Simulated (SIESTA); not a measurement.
Worked example: self-consistent single point of SnO (P4mm, 4 atoms in the cell) in SIESTA.

Method: GGA PBEsol, numerical atomic orbitals TZDP, PseudoDojo PBEsol standard norm-conserving potentials (rewritten from UPF to PSML) (SIESTA 5.4.2).

```xyz
4
Lattice="3.7810 0.0000 0.0000 0.0000 3.7810 0.0000 0.0000 0.0000 4.8158" Properties=species:S:1:pos:R:3 pbc="T T T"
Sn     1.8905     0.0000     3.7196
Sn     0.0000     1.8905     1.1462
O      1.8905     1.8905     0.0000
O      0.0000     0.0000     0.0000
```

Reference input (self-consistent single point, DFT, GGA PBEsol, numerical atomic orbitals DZP, PseudoDojo PBEsol standard norm-conserving potentials (rewritten from UPF to PSML)): XC.functional = GGA; XC.authors = PBEsol; potentials = PseudoDojo PBEsol standard; PAO.BasisSize = DZP; PAO.EnergyShift = 0.01 Ry; MeshCutoff = 350 Ry; kgrid.MonkhorstPack = 3 3 2; OccupationFunction = FD; ElectronicTemperature = 232.09 K; MaxSCFIterations = 150; SCF.Mixer.Method = Pulay; SCF.Mixer.Weight = 0.1. This run's input differs from it in these lines:

```diff
@@ -26,3 +26,3 @@
 XC.authors                   PBEsol
-PAO.BasisSize                DZP
+PAO.BasisSize                TZDP
 PAO.EnergyShift              0.01 Ry
```

Log, with long lists cut:

```
reinit: Reading from file input.fdf

reinit: System Name: SnO
reinit: System Label: sno

[...]

POLgen: Polarization orbital for state 2p
Split-norm parameter is too small, (degenerate 2nd zeta):   0.150000

Stopping Program from Node:    0
Stopping Program from Node:    0
```

The program stopped while it built the basis, before any SCF iteration. TZDP asks for two polarization orbitals per polarized shell, and for the one on oxygen's 2p state the split norm of 0.15 was too small to give a distinct second zeta. With DZP, which needs only one polarization orbital, the same cell runs and converges.

The starting cell has typed, rounded lattice constants, without a prior relaxation at this level. Its lattice was rescaled by up to half a per cent. One atom was moved a little off its site on purpose.
